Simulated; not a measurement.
Cost and result by functional for the adsorption energy of F on the 1x1 (001) surface of C54 TiSi2 (cut with top plane 2 Si + Ti), one in a 1x1 cell, started at the site 'top Ti', in the program (plane waves, PAW). Single points on the PBE structure, on one kind of machine; costs are rough ratios of the slab run's core time (references not counted) to the cheapest single point. r2SCAN's cost holds its higher cutoff (500 against 420 eV). Differences are taken against r2SCAN for comparison alone: no measured value is at hand, so the table doesn't rank accuracy.

Host crystal: C54 TiSi2, a metal or without a clear band gap (PBE).

Slab: 13 atoms, 6.4 Å thick at the start under the adsorbate (thin: gaps and levels are the slab's own); k 8x8x1, smearing 0.1 eV, dipole-corrected; 6 atoms held, the rest relaxed; symmetry of the start imposed; no spin, no spin-orbit, no U, no dispersion correction. At the end it is bonded to Ti. In PBE it is, or lies within 0.03 eV of, the lowest of the starts that converged. These notes are the PBE run's. Adsorption energies are against ½ F2(g). A negative adsorption energy means that the adsorbate is more stable on the surface than in its reference.

| functional | relative cost | adsorption energy (eV) | less r2SCAN (eV) |
|---|---|---|---|
| RPBE | 1 | -4.28 | 0.40 |
| r2SCAN | 2 | -4.69 | 0.00 |
| PBE (the relaxed run's value) | – | -4.41 | 0.27 |

The values span 0.40 eV, while the single points' costs differ by a factor of roughly 2. Differences are of unrounded values.

The program is a quantum-chemistry and plane-wave code.
